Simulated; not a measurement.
Take Mg₂Ge in the anti-fluorite structure (space group Fm-3m, No. 225; a = 6.3644 Å) as the base.

Levels (PAW): PBEsol (420 eV, no spin-orbit coupling); HSE06 (420 eV, without spin-orbit coupling).

Its gap is 0.08 eV with PBEsol and 0.51 eV with HSE06.

Perturbation: every Ge is replaced by C; the structure is relaxed again.

With PBEsol the gap becomes 0.69 eV.

Task: If the HSE06 correction stayed the same, what would the HSE06 gap be, and what does the HSE06 run give?

Result: A rigid correction of +0.43 eV gives 1.12 eV. The HSE06 run gives 1.40 eV, so the correction itself changes by +0.28 eV.

Single points use the geometry relaxed with PBEsol. HSE06 was sampled on its mesh, a few special points and the semilocal edge points, so its gap is an upper bound. Stability against distortions was not tested. Anti-fluorite Mg2C is a known phase, made under high pressure. A zero or small gap of Mg2Ge can be the functional's error rather than a property of the material.
